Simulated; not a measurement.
MgTe: response to strain

The reference is relaxed MgTe in the wurtzite structure (space group P6_3mc, No. 186; a = 4.6089 Å, c = 7.5001 Å). Axes: x lies along a and z along c of the hexagonal cell.

Strains are applied to the cell, with all other cell strains held at zero, and any free atomic positions relax.

Computed with plane-wave PAW DFT at the PBE level (unnamed code 420 eV), no spin-orbit coupling.

Candidates:
(a) uniaxial strain ε_zz = −0.60 %
(b) uniaxial strain ε_zz = −1.20 %
(c) uniaxial strain ε_zz = −1.80 %
(d) uniaxial strain ε_zz = −2.40 %

Notes on the quantities. energy relative to the base: free energy F.

Problem. Estimate by how many meV/atom each strain raises the energy above that of the reference.

Solution. (a) uniaxial strain ε_zz = −0.60 % (+0.2 meV/atom), (b) uniaxial strain ε_zz = −1.20 % (+0.8 meV/atom), (c) uniaxial strain ε_zz = −1.80 % (+1.9 meV/atom), (d) uniaxial strain ε_zz = −2.40 % (+3.4 meV/atom)

Stability against distortions was not tested.
